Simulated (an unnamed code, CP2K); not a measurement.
A CP2K input for a self-consistent single point of CdIn₃ (P6_3/mmc, 8 atoms in the cell) (DFT PBEsol, GPW, DZVP-MOLOPT-SR-GTH basis, GTH-PBE potentials (GTH_POTENTIALS)):

```
&GLOBAL
  PROJECT scf
  RUN_TYPE ENERGY_FORCE
  PRINT_LEVEL LOW
&END GLOBAL
&FORCE_EVAL
  METHOD Quickstep
  STRESS_TENSOR ANALYTICAL
  &DFT
    BASIS_SET_FILE_NAME BASIS_MOLOPT
    POTENTIAL_FILE_NAME GTH_POTENTIALS
    &QS
      METHOD GPW
      EPS_DEFAULT 1E-10
    &END QS
    &MGRID
      CUTOFF 500
      REL_CUTOFF 50
      NGRIDS 5
    &END MGRID
    &SCF
      SCF_GUESS ATOMIC
      EPS_SCF 1E-7
      MAX_SCF 100
      ADDED_MOS 17
      &DIAGONALIZATION
        ALGORITHM STANDARD
      &END DIAGONALIZATION
      &MIXING
        METHOD BROYDEN_MIXING
        ALPHA 0.2
        NBUFFER 10
        BETA 1.5
      &END MIXING
      &SMEAR ON
        METHOD FERMI_DIRAC
        ELECTRONIC_TEMPERATURE [K] 1578.21
      &END SMEAR
    &END SCF
    &KPOINTS
      SCHEME MONKHORST-PACK 3 3 4
      GAMMA_CENTERED T
    &END KPOINTS
    &XC
      &XC_FUNCTIONAL
        &PBE
          PARAMETRIZATION PBESOL
        &END PBE
      &END XC_FUNCTIONAL
    &END XC
    &PRINT
      &MO
        EIGENVALUES T
        OCCUPATION_NUMBERS T
        NDIGITS 8
        FILENAME mo
        &EACH
          QS_SCF 0
        &END EACH
        ADD_LAST NUMERIC
      &END MO
      &MULLIKEN OFF
      &END MULLIKEN
    &END PRINT
  &END DFT
  &SUBSYS
    &CELL
      ABC 6.40486800 6.40486766 5.43587400
      ALPHA_BETA_GAMMA 90.00000000 90.00000000 120.00000177
      PERIODIC XYZ
    &END CELL
    &COORD
      SCALED
      Cd       0.66666700     0.33333300     0.25000000
      Cd       0.33333300     0.66666700     0.75000000
      In       0.33395000     0.16697500     0.75000000
      In       0.66605000     0.83302500     0.25000000
      In       0.16697500     0.33395000     0.25000000
      In       0.83302500     0.66605000     0.75000000
      In       0.83302500     0.16697500     0.75000000
      In       0.16697500     0.83302500     0.25000000
    &END COORD
    &KIND Cd
      BASIS_SET DZVP-MOLOPT-SR-GTH-q12
      POTENTIAL GTH-PBE-q12
    &END KIND
    &KIND In
      BASIS_SET DZVP-MOLOPT-SR-GTH-q13
      POTENTIAL GTH-PBE-q13
    &END KIND
  &END SUBSYS
  &PRINT
    &FORCES ON
    &END FORCES
    &STRESS_TENSOR ON
    &END STRESS_TENSOR
  &END PRINT
&END FORCE_EVAL
```

Problem. Write the same calculation as an input for the unnamed code.

Solution. One input that does it (others would too):

Unnamed-code input:
```yaml
# CdIn3
crystal:
  lattice:
    - [6.40486800, 0.00000000, 0.00000000]
    - [-3.20243400, 5.54677800, 0.00000000]
    - [0.00000000, 0.00000000, 5.43587400]
  atoms:
    - { symbol: Cd, position: [0.66666700, 0.33333300, 0.25000000] }
    - { symbol: Cd, position: [0.33333300, 0.66666700, 0.75000000] }
    - { symbol: In, position: [0.33395000, 0.16697500, 0.75000000] }
    - { symbol: In, position: [0.66605000, 0.83302500, 0.25000000] }
    - { symbol: In, position: [0.16697500, 0.33395000, 0.25000000] }
    - { symbol: In, position: [0.83302500, 0.66605000, 0.75000000] }
    - { symbol: In, position: [0.83302500, 0.16697500, 0.75000000] }
    - { symbol: In, position: [0.16697500, 0.83302500, 0.25000000] }
kpoints:
  mp_grid: { grid: [3, 3, 4] }
hamiltonian:
  xc: pbesol
  pseudopotentials: { paw: { folder: ./paw }, kind: paw }
scf:
  occupations: { method: fermi_dirac, width: 0.136 }
output:
  forces: true
  eigenvalues: true
  stress: true
```

Basis, cutoffs, solver keys and any potentials are the target program's own. This input uses DFT, PBEsol, plane waves, PAW files made with PBE.

The starting cell comes from a database of computed structures (which also holds hypothetical and non-ambient phases and stackings), without a prior relaxation at this level. For this run, on top of that: lattice scaled by 0.98.
